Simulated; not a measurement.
We look at the reaction energy. Reaction: Sr(BC)3 (Pm-3n) + Ca (fcc) → Sr (fcc) + Ca(BC)3 (Pm-3n). Negative: the products are lower in energy.

Sr (fcc, Fm-3m), 1 atom in the cell, k-point mesh 18×18×18 on the run's own vectors. Conventional cell: a = b = c = 6.039 Å, α = β = γ = 90.00°.

Ca(BC)3 (Pm-3n), 14 atoms in the cell; this is a structure built by hand that this text hasn't matched to a measured one, k-point mesh 8×8×8 on the run's own vectors.
```xyz
14
Lattice="4.7888 0.0000 0.0000 0.0000 4.7888 0.0000 0.0000 0.0000 4.7888" Properties=species:S:1:pos:R:3 pbc="T T T"
Ca     0.0000     0.0000     0.0000
Ca     2.3944     2.3944     2.3944
B      1.1972     2.3944     0.0000
B      3.5916     2.3944     0.0000
B      0.0000     1.1972     2.3944
B      0.0000     3.5916     2.3944
B      2.3944     0.0000     1.1972
B      2.3944     0.0000     3.5916
C      1.1972     0.0000     2.3944
C      3.5916     0.0000     2.3944
C      2.3944     1.1972     0.0000
C      2.3944     3.5916     0.0000
C      0.0000     2.3944     1.1972
C      0.0000     2.3944     3.5916
```

Sr(BC)3 (Pm-3n), 14 atoms in the cell; this is a structure built by hand that this text hasn't matched to a measured one, k-point mesh 8×8×8 on the run's own vectors.
```
SrB3C3
1.0
    4.87936     0.00000     0.00000
    0.00000     4.87936     0.00000
    0.00000     0.00000     4.87936
Sr B C
2 6 6
Direct
  0.00000   0.00000   0.00000
  0.50000   0.50000   0.50000
  0.25000   0.50000   0.00000
  0.75000   0.50000   0.00000
  0.00000   0.25000   0.50000
  0.00000   0.75000   0.50000
  0.50000   0.00000   0.25000
  0.50000   0.00000   0.75000
  0.25000   0.00000   0.50000
  0.75000   0.00000   0.50000
  0.50000   0.25000   0.00000
  0.50000   0.75000   0.00000
  0.00000   0.50000   0.25000
  0.00000   0.50000   0.75000
```

Ca (fcc, Fm-3m), 1 atom in the cell, k-point mesh 18×18×18 on the run's own vectors. Conventional cell: a = 5.526 Å, b = 5.526 Å, c = 5.526 Å, α = 90.00°, β = 90.00°, γ = 90.00°.

All numbers come from an electronic-structure code, plane waves with PAW, the program's default PAW set, cutoff 420 eV, 500 eV for r2SCAN. The structures are at rest with PBE; other levels are single points on them. Neutral cells; Fermi-Dirac smearing of at most 0.10 eV in the solids, energies taken to zero width. The lattices are those relaxed with PBE, so at other levels the solids can be strained, which adds to the spread. A dispersion term (D3(BJ), or D4 for r2SCAN) was computed beside these levels and is taken off wherever the name lacks it. No zero-point or thermal terms. Cells are local rest points, mostly with their start's symmetry.

Question: What value does r2SCAN give?

Answer: -0.61 eV, for Sr(BC)3 (Pm-3n) + Ca (fcc) → Sr (fcc) + Ca(BC)3 (Pm-3n).

Question: How does the value move with the functional?

Answer: 
```tsv
Level	value (eV)	less r2SCAN
PBE	-0.60	0.01
```

The levels shown span only 0.01 eV, too little to tell them apart.
